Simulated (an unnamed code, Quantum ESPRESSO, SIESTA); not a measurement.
## One structure in several programs: CsPbI3 (Pm-3m, 5 atoms in the cell)

Self-consistent single point.

```xyz
5
Lattice="6.3686 0.0000 0.0000 0.0000 6.3686 0.0000 0.0000 0.0000 6.3686" Properties=species:S:1:pos:R:3 pbc="T T T"
Cs     3.1843     3.1843     3.1843
Pb     0.0000     0.0000     0.0000
I      0.0000     0.0000     3.1843
I      3.1843     0.0000     0.0000
I      0.0000     3.1843     0.0000
```

Shared settings, as the unnamed code writes them: kpoints.mp_grid.grid = 7 7 7; scf.occupations.method = fermi_dirac; scf.occupations.width = 0.02 eV. Potentials and cutoffs stand in the table.

```
code                                                                                                                                model  pressure (GPa)       cutoff
----------------  -----------------------------------------------------------------------------------------------------------------------  --------------  -----------
Quantum ESPRESSO                                                          PBE, PseudoDojo standard norm-conserving (PBE) pseudopotentials            0.15        70 Ry
unnamed                                                                                                                    PBE, PAW files            0.18       420 eV
SIESTA            GGA PBE, numerical atomic orbitals DZP, PseudoDojo PBE standard norm-conserving potentials (rewritten from UPF to PSML)            0.29  grid 350 Ry
```

On the unnamed code's run: spin-orbit coupling is off.

The spread over the programs that give each value: pressure within 0.14 GPa.

SIESTA uses small atom-centred bases, whose incompleteness enters pressures, forces and empty levels differently from a plane-wave cutoff. The unnamed code's pressure is given at a fixed set of plane waves, as the other plane-wave codes print theirs.

This mesh misses zone-boundary points where a band edge of such crystals can lie, so no gaps are given.

On the base mesh (5 5 5) the same programs gave: the unnamed code pressure 0.15 GPa; Quantum ESPRESSO pressure 0.12 GPa; SIESTA pressure 0.26 GPa.

The starting cell comes from a database of computed structures (which also holds hypothetical and non-ambient phases and stackings), without a prior relaxation at this level. Its lattice was rescaled by a random factor within 2.5 % of one.

Left out of this page: ABINIT (with a known weakness of the program); CP2K (on another mesh); Elk (not drawn, or without a comparable value).

Keys are those of the unnamed code.
